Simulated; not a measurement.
Defect migration in spinel MgAl2O4: interstitial F, charge state -1. Computed with PBE, PAW (plane waves to 420 eV).

Cell of 56 host sites held at the relaxed PBE lattice; the Γ point alone; Fermi-Dirac width 0.01 eV, spin-restricted; finite-size errors left in. No zero-point or tunnelling terms. The charge state is imposed; whether it is stable for some Fermi level was not computed. Sites that were not tried may lie lower.

Barriers: single points on a 2×2×2 k-point mesh shifted by half a step at the bands' geometries.

The step: a concerted move, in which F travels most. Atoms about the jump, Cartesian Å from the middle of the jump, before and after:

```json
[
 {"atom": "F1", "x0": "-0.29", "y0": "0.44", "z0": "-0.01", "x1": "0.29", "y1": "-0.44", "z1": "0.01"},
 {"atom": "Mg2", "x0": "-1.33", "y0": "-0.60", "z0": "-1.04", "x1": "-1.31", "y1": "-0.65", "z1": "-1.00"},
 {"atom": "Mg3", "x0": "0.74", "y0": "1.47", "z0": "1.02", "x1": "0.74", "y1": "1.34", "z1": "0.98"},
 {"atom": "Al4", "x0": "1.74", "y0": "-1.59", "z0": "-0.01", "x1": "1.86", "y1": "-1.46", "z1": "0.01"},
 {"atom": "O5", "x0": "2.00", "y0": "0.34", "z0": "-0.11", "x1": "2.16", "y1": "0.54", "z1": "-0.16"},
 {"atom": "O6", "x0": "-0.19", "y0": "-1.85", "z0": "0.09", "x1": "-1.08", "y1": "-2.09", "z1": "0.36"},
 {"atom": "O7", "x0": "-0.40", "y0": "0.34", "z0": "2.28", "x1": "-0.45", "y1": "0.33", "z1": "2.24"},
 {"atom": "O8", "x0": "-0.19", "y0": "0.54", "z0": "-2.30", "x1": "-0.15", "y1": "0.56", "z1": "-2.19"},
 {"atom": "Al9", "x0": "-0.29", "y0": "-1.60", "z0": "2.02", "x1": "-0.43", "y1": "-1.65", "z1": "2.05"},
 {"atom": "O10", "x0": "-2.58", "y0": "0.54", "z0": "0.09", "x1": "-2.41", "y1": "0.54", "z1": "0.13"},
 {"atom": "Al11", "x0": "1.74", "y0": "0.44", "z0": "-2.04", "x1": "1.82", "y1": "0.50", "z1": "-2.05"},
 {"atom": "O12", "x0": "-0.40", "y0": "2.72", "z0": "-0.11", "x1": "-0.39", "y1": "2.56", "z1": "-0.12"},
 {"atom": "O13", "x0": "1.64", "y0": "-1.70", "z0": "1.92", "x1": "1.56", "y1": "-1.66", "z1": "1.88"},
 {"atom": "O14", "x0": "1.84", "y0": "-1.49", "z0": "-1.94", "x1": "1.86", "y1": "-1.44", "z1": "-1.89"},
 {"atom": "Al15", "x0": "-2.33", "y0": "0.44", "z0": "2.02", "x1": "-2.35", "y1": "0.46", "z1": "2.13"},
 {"atom": "Al16", "x0": "-0.29", "y0": "2.47", "z0": "-2.04", "x1": "-0.28", "y1": "2.47", "z1": "-2.06"},
 {"atom": "Al17", "x0": "-2.33", "y0": "2.47", "z0": "-0.01", "x1": "-2.33", "y1": "2.41", "z1": "-0.02"},
 {"atom": "O18", "x0": "-2.22", "y0": "-1.49", "z0": "2.13", "x1": "-2.36", "y1": "-1.44", "z1": "2.33"},
 {"atom": "O19", "x0": "1.67", "y0": "-3.54", "z0": "0.12", "x1": "1.53", "y1": "-3.40", "z1": "0.07"},
 {"atom": "O20", "x0": "1.64", "y0": "2.37", "z0": "-2.15", "x1": "1.67", "y1": "2.41", "z1": "-2.18"},
 {"atom": "Al21", "x0": "-0.29", "y0": "-3.65", "z0": "-0.01", "x1": "-0.41", "y1": "-3.71", "z1": "0.03"},
 {"atom": "O22", "x0": "-2.46", "y0": "-1.73", "z0": "-2.17", "x1": "-2.46", "y1": "-1.75", "z1": "-2.15"},
 {"atom": "Al23", "x0": "3.79", "y0": "0.44", "z0": "-0.01", "x1": "3.92", "y1": "0.47", "z1": "-0.02"},
 {"atom": "O24", "x0": "3.68", "y0": "-1.53", "z0": "-0.14", "x1": "3.74", "y1": "-1.49", "z1": "-0.11"},
 {"atom": "O25", "x0": "1.87", "y0": "2.60", "z0": "2.16", "x1": "1.86", "y1": "2.60", "z1": "2.10"},
 {"atom": "Mg26", "x0": "0.72", "y0": "-2.63", "z0": "-3.08", "x1": "0.74", "y1": "-2.63", "z1": "-3.03"}
]
```

Predict the transition state.


| atom | x | y | z |
|---|---|---|---|
| F1 | 0.17 | -0.11 | 0.02 |
| Mg2 | -1.30 | -0.62 | -1.01 |
| Mg3 | 0.75 | 1.40 | 1.01 |
| Al4 | 1.78 | -1.44 | 0.01 |
| O5 | 2.17 | 0.51 | -0.14 |
| O6 | -0.74 | -2.04 | 0.25 |
| O7 | -0.44 | 0.36 | 2.26 |
| O8 | -0.17 | 0.57 | -2.24 |
| Al9 | -0.39 | -1.64 | 2.02 |
| O10 | -2.42 | 0.55 | 0.13 |
| Al11 | 1.80 | 0.50 | -2.03 |
| O12 | -0.39 | 2.58 | -0.12 |
| O13 | 1.56 | -1.64 | 1.87 |
| O14 | 1.82 | -1.44 | -1.88 |
| Al15 | -2.33 | 0.46 | 2.11 |
| Al16 | -0.29 | 2.47 | -2.07 |
| Al17 | -2.32 | 2.45 | -0.01 |
| O18 | -2.30 | -1.48 | 2.25 |
| O19 | 1.59 | -3.45 | 0.09 |
| O20 | 1.66 | 2.40 | -2.17 |
| Al21 | -0.34 | -3.73 | 0.02 |
| O22 | -2.45 | -1.75 | -2.15 |
| Al23 | 3.92 | 0.46 | -0.02 |
| O24 | 3.72 | -1.50 | -0.11 |
| O25 | 1.88 | 2.60 | 2.12 |
| Mg26 | 0.73 | -2.63 | -3.04 |
It lies 0.47 eV above the start and 0.060 eV above the end. The saddle point's order was not checked.
